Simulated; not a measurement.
Abridged output:

```
Pseudopotential: Pt, paw, valence charge 18
Pseudopotential: S, paw, valence charge 6
Crystal: 9 atoms, lattice volume = 173.429 Å³
Basis set: ecut = 500 eV, 4441 PW (Γ), exchange–correlation on 108×108×500 points (64 copies of the dense FFT grid, shifted against one another)
Bands: 54, of which v1, the nominal top of the filled ones, is band 45 counted from 1 (44 counted from 0)
Symmetry: 12 space group operations
k-points: 60 of 768 (time reversal used)
Functional: x = r2scan, c = r2scan + rvv10(b = 11.95, C = 0.0093); τ floored in thin density (d = 2e-4 eV/Å³)
SCF iter   1: F=—  HF=-43031.374681 eV  |F-HF|=—  |Δ(HF+E_count)|=         —  Δρ=1.75e-2  dr2=9.60e-1  dr2_τ=1.87e-1  ethr=1.77e-3  ⟨swp⟩=6.7  Hψ=12830  notcnv=0
SCF iter   2: F=—  HF=-43031.325837 eV  |F-HF|=—  |Δ(HF+E_count)|=   4.88e-2  Δρ=5.63e-3  dr2=9.35e-2  dr2_τ=4.13e-2  ethr=1.07e-3  ⟨swp⟩=2.0  Hψ=5796  notcnv=0  defer=19
SCF 1 converged in 9 iterations: F = -43031.312586 eV  dr2 = 3.69e-10
SCF converged after 9 iterations
Free energy (F): -43031.312586 eV
Internal energy: -43031.270813 eV  (E = F + TS)
E sigma→0 (E₀):  -43031.291699 eV
Entropy (-TS):   -0.041773 eV (-4.641 meV/atom)
Fermi energy:    10.332701 eV
--- Forces (eV/Å), atoms counted from 1 ---
  atom   1  Pt    -0.00000000     0.00000000     0.00000000
  atom   2  Pt     0.00000000    -0.00000000     0.00011349
  atom   3  Pt     0.00000000    -0.00000000    -0.00011349
  atom   4  S      0.00000000     0.00000000     0.00002572
  atom   5  S      0.00000000    -0.00000000    -0.00002572
  atom   6  S      0.00000000     0.00000000    -0.00002270
  atom   7  S      0.00000000    -0.00000000     0.00002270
  atom   8  S     -0.00000000     0.00000000     0.00034915
  atom   9  S     -0.00000000     0.00000000    -0.00034915
--- Stress (GPa, compression-positive) ---
       -0.003786      -0.000000       0.000000
       -0.000000      -0.003786       0.000000
        0.000000       0.000000       0.003527
  P = ⅓ Tr σ = -0.0013 GPa (-0.013 kbar)
```

Problem. What was computed, and what are the main results?

Solution. PtS2 (space group P-6m2, No. 187), 9 atoms in the cell, with plane-wave PAW DFT at the r2SCAN+rVV10 level (500 eV), no spin-orbit coupling. The last SCF converged to F = -43031.312586 eV, or -4781.2570 eV per atom, at a pressure of 0.00 GPa. The total energy compares only with runs of the same code, potentials and settings.

This is a hypothetical phase, a layered MoS2 structure with Pt in place of Mo, so Pt sits in trigonal prisms, whereas the known layered PtS2 has octahedra. It was relaxed in the symmetry of its start and not tested for stability. No spin polarisation for PtS2. On relaxing, the cell changed shape markedly (a from 3.15 to 3.44 Å, c from 19.08 to 16.89 Å) but kept its space group and the sixfold coordination of Pt.
